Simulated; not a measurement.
## Stacking variants in PbSe

The parent structure is PbSe (space group Cmcm, No. 63; a cell from a computed database, its experimental status unchecked).

```
CELL_PARAMETERS angstrom
      2.12498    -5.93514     0.00000
      2.12498     5.93514     0.00000
      0.00000     0.00000     4.45080
ATOMIC_POSITIONS crystal
  Pb 0.62769 0.37231 0.75000
  Pb 0.37231 0.62769 0.25000
  Se 0.86658 0.13342 0.75000
  Se 0.13342 0.86658 0.25000
```

Each stacking is fully relaxed; a/√3 is a third of the long diagonal of a hexagonal layer's cell, and shifts in brackets are in units of the in-plane vectors.

Computed with PBE-D3(BJ), no SOC, earlier PAW set.

Notes on the quantities. energy relative to the base: σ→0; to 0.01 eV only: unlike meshes or grids.

| change | space group | energy relative to the base | volume per atom |
|---|---|---|---|
| base | Cmcm (No. 63) | 0 meV/atom | 28.07 Å³ |
| one layer a cell, next layer shifted by [1/2, 1/2], start Imm2 | Fm-3m (No. 225) | -43 meV/atom | 28.85 Å³ |
| one layer a cell, next layer shifted by [1/2, 0], start Amm2 | P-6m2 (No. 187) | +0.08 eV/atom | 29.06 Å³ |
| one layer a cell, next layer shifted by [0, 1/2], start Amm2 | P-6m2 (No. 187) | +0.08 eV/atom | 29.06 Å³ |
| one layer a cell, next layer not shifted, start Pmm2 | P4mm (No. 99) | +0.14 eV/atom | 26.97 Å³ |

No phonon test of stability was made. The final runs are not spin-polarised. The program warned that a D3 coordination switch lies within reach, so dispersion energies are less smooth here. The Cmcm base is not the structure that PbSe has at room temperature and ambient pressure. That is rocksalt (Fm-3m), into which the stacking shifted by [1/2, 1/2] relaxed.
